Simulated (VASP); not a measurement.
NaI: band gap against strain

NaI (rock salt, Fm-3m, 32.707 Å³/atom and stress up to 0.07 GPa in the relaxed cell, cube axes along x, y and z) under a strain ε along a cube axis (axis z), the other axes held. PBEsol in VASP (plane waves, PAW), 480 eV, 8×8×8 Γ-centred mesh, Gaussian smearing 0.05 eV; ions are relaxed, or left where forces stay under 0.02 eV/Å, within the symmetry of each cell. Gaps are the smallest on the run's k-mesh, which can miss an edge that lies off it, without spin-orbit coupling; in all rows the valence edge lies at Γ and the conduction edge at Γ.

Here s stands for strain and Eg for gap.

| strain (%) | gap (eV) |
|---|---|
| -3.00 | ? |
| -1.50 | 3.634 |
| -1.00 | 3.622 |
| -0.50 | 3.610 |
| 0.00 | 3.599 |

Problem. Fit Eg against s with a straight line, and predict the withheld value at s = -3.00.

Solution. Means: s -0.75000, Eg 3.6162. About the means, the sum of products is -0.029250 and the sum of squares of s is 1.2500; the slope is their ratio. Least squares gives Eg = 3.5987 - 0.02340·s. Residuals (row less fit): 0.0002, -0.0001, -0.0004, 0.0003; standard error 0.0004 (degrees of freedom: 2). Over these rows the gap moves by -2.34 ± 0.03 eV per unit strain. At the withheld row, Eg = 3.5987 - 0.02340 × (-3.0) = 3.6689 eV. The calculation gives 3.672 eV, 0.0031 eV above the prediction (4.2 % of the range of Eg in the table). The row lies outside the fitted rows, so this is an extrapolation. The scatter of the fitted rows lies at the last printed digit.

Spin-orbit coupling is left out, which can shift this property for NaI. Rows are the converged runs of the series near zero and its far end, less any whose ions stayed unrelaxed beside relaxed ones; series whose fitted rows scatter by over a few per cent of the range, as at a crossing or softening among them, aren't shown in this form. Most that stay on the fit to the last digits aren't either.
